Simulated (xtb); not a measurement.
xtb 6.7.1, GFN2-xTB: Sr(NMe2)(SH)(tmeda) (C[N](C)[Sr]1([SH])<-[N](C)(C)CC[N]->1(C)C), 36 atoms. The geometry is a generated start, not checked to be a minimum at this level.

| Item | Result |
|---|---|
| method | GFN2-xTB |
| --acc | 1 (default) |
| --etemp (K) | 300 (default) |
| detailed input (--input) | none: ANC optimiser, Lindh (1995) Hessian, microcycle=20, maxdispl=1.0, hlow=0.01 (default) |
| basis functions | 87 |
| valence electrons | 78 |

The structure is relaxed from this start with --opt LEVEL for the levels crude, sloppy, loose, lax, normal, tight, vtight, extreme, once each. Up to the end of the extreme run atoms move by at most 2.1 Å along an axis.

What is the loosest level that ends within 20 meV of the extreme run, and how many cycles does it take?

normal: 87 cycles against 420, ending 3.6 meV above.

```csv
level,cycles,energy above the extreme run (meV),gradient norm (eV/Å)
crude,1,160,0.086
sloppy,1,160,0.086
loose,1,160,0.086
lax,1,160,0.086
normal,87,3.6,0.023
tight,94,3.1,0.014
vtight,122,2.4,0.013
extreme,420,—,0.0093
```
